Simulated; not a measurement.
Base system: BN in the zinc blende structure (space group F-43m, No. 216; a = 3.625 Å). Axes: x, y, z lie along the cube axes.

Level of theory: PBE (PAW, no SOC).

Strains are applied to the cell and any free atomic positions relax; under biaxial strain the out-of-plane vector relaxes too.

One change was made to it. Results:

| quantity | base | after |
|---|---|---|
| valence-band top at Γ (three highest levels, from the VBM) | 0.00, 0.00, 0.00 eV | 0.00, 0.00, -0.03 eV |
| shortest interatomic distance | 1.570 Å | 1.564 Å |
| smallest direct gap | 8.79 eV | 8.73 eV |

Question: Which of these changes matches the shifts?
A. biaxial strain −0.42 %, plane normal [111], relaxed out of plane
B. biaxial strain −1.25 %, plane normal [111], relaxed out of plane
C. biaxial strain +1.67 %, plane normal [111], relaxed out of plane

Answer: A, biaxial strain −0.42 %, plane normal [111], relaxed out of plane. For comparison, the valence-band top at Γ in the other runs: biaxial strain −1.25 %, plane normal [111], relaxed out of plane gives 0.00, 0.00, -0.09 eV; biaxial strain +1.67 %, plane normal [111], relaxed out of plane gives 0.00, -0.07, -0.07 eV.

No phonon test of stability was made.
